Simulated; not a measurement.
Base system: Ni$_{3}$Ge in the Cu3Au type structure (space group Pm-3m, No. 221; a = 3.578 Å; non-magnetic; a cell from a computed database, its experimental status unchecked).

(Cell as relaxed with PBE.)

Levels (PAW, earlier PAW set): PBE (420 eV, no spin-orbit coupling); r2SCAN (500 eV, spin-orbit coupling left out).

Each level relaxes its own structure.

| base | PBE | r2SCAN |
|---|---|---|
| volume per atom | 11.45 Å³ | 11.04 Å³ |
| lattice parameter a | 3.578 Å | 3.534 Å |
| band gap | zero | zero |
| largest site moment | 0.00 μB | 0.04 μB |

One thing is altered: a hydrostatic pressure of 0.9 GPa.

| quantity | PBE | r2SCAN |
|---|---|---|
| lattice parameter a | 3.573 Å | ___ |
| band gap | zero | ___ |

**Question.** Given the PBE results, estimate those of r2SCAN.

**Answer.** 
- lattice parameter a, r2SCAN: 3.529 Å
- band gap, r2SCAN: zero

PBE's lattice parameter a lies 0.044 Å above r2SCAN's (1.2 %); the two agree on the band gap. Neither level is exact; r2SCAN is the comparison here, not a measurement.

Other magnetic orders, which the real material may have, were not ruled out. Load acts through the strain it causes; cell and atoms are relaxed under it. Whether these cells are dynamically stable was not tested. Starting moments died away, wholly or in part, for the base and pressure 0.9 GPa; another magnetic solution may exist. Spin-polarised in the final run: r2SCAN pressure 0.9 GPa and r2SCAN base; the other runs are not. The zero or small gap of Ni3Ge can change with the level of theory.
